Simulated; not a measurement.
Cubic perovskite CsPbF3, treated with PBEsol (PAW).

Settings: plane-wave cutoff 500 eV, 8×8×8 k mesh, Fermi–Dirac smearing 0.05 eV, scalar-relativistic PAW data made under PBE.

Cell (relaxed at this level):

```yaml
crystal:
  lattice:
    - [4.81443, 0.00000, 0.00000]
    - [0.00000, 4.81443, 0.00000]
    - [0.00000, 0.00000, 4.81443]
  atoms:
    - { symbol: Cs, position: [0.00000, 0.00000, 0.00000] }
    - { symbol: Pb, position: [0.50000, 0.50000, 0.50000] }
    - { symbol: F, position: [0.50000, 0.00000, 0.50000] }
    - { symbol: F, position: [0.00000, 0.50000, 0.50000] }
    - { symbol: F, position: [0.50000, 0.50000, 0.00000] }
```

### Question
Estimate the band gap that the calculation returns.

### Answer

- band gap = 2.62 eV (on the SCF k mesh)

Spin–orbit coupling is not included; with these elements it can move the gap by several tenths of an eV or more.

Static lattice: no zero-point or thermal effects.

The program is a quantum-chemistry and plane-wave code.
